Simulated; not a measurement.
Here is the system:

End structure of the (221) surface of rock-salt CaO in its 1x1 cell (cut with top plane Ca + O, bottom plane Ca + O), outermost plane spacing 0.81 Å in the ideal cut:

```xyz
30
Lattice="3.4162 0.0000 0.0000 0.0000 10.2486 0.0000 0.0000 0.0000 27.5000" Properties=species:S:1:pos:R:3 pbc="T T T"
Ca     1.7081     7.7159     8.2027
O      0.0000     2.5128     8.2746
Ca     0.0000     4.4161     9.0936
O      1.7081     9.5262     9.1318
Ca     1.7081     1.5704     9.2186
O      0.0000     6.7846     9.2359
Ca     0.0000     9.2613    10.6069
O      1.7081     4.1181    10.5569
Ca     1.7081     6.2679    11.3921
O      0.0000     1.1102    11.4500
Ca     0.0000     3.3301    12.0946
O      1.7081     8.4926    12.1553
Ca     1.7081     0.6090    12.9441
O      0.0000     5.7327    12.8539
Ca     0.0000     7.9711    13.7500
O      1.7081     2.8468    13.7500
Ca     1.7081     5.0846    14.5559
O      0.0000    -0.0390    14.6461
Ca     0.0000     2.3635    15.4054
O      1.7081     7.4496    15.3447
Ca     1.7081     9.6744    16.1079
O      0.0000     4.5835    16.0500
Ca     0.0000     6.6810    16.8931
O      1.7081     1.5756    16.9431
Ca     1.7081     4.1233    18.2814
O      0.0000     9.1577    18.2641
Ca     0.0000     1.2776    18.4064
O      1.7081     6.4161    18.3682
Ca     1.7081     8.2264    19.2973
O      0.0000     3.1808    19.2254
```

Model: 30-atom slab, Ca15O15, 11.3 Å thick at the start, 8x3x1 mesh, Fermi-Dirac 0.025 eV, dipole correction, all atoms relaxed; held to the start's symmetry, so lower structures may exist; no spin, no spin-orbit, no U.

**Question.** What is the computed surface energy (mean of both faces) (unnamed code with PBE)?

**Answer.** 1.91 J/m^2

**Question.** Predict the electron affinity (the ionisation potential less the bulk band gap) from PBE.

**Answer.** 0.24 eV

**Question.** What ionisation potential (bulk valence edge below the top vacuum level) does PBE give?

**Answer.** 3.90 eV

**Question.** Predict the gap of the slab on its k-mesh from PBE.

**Answer.** 0.83 eV
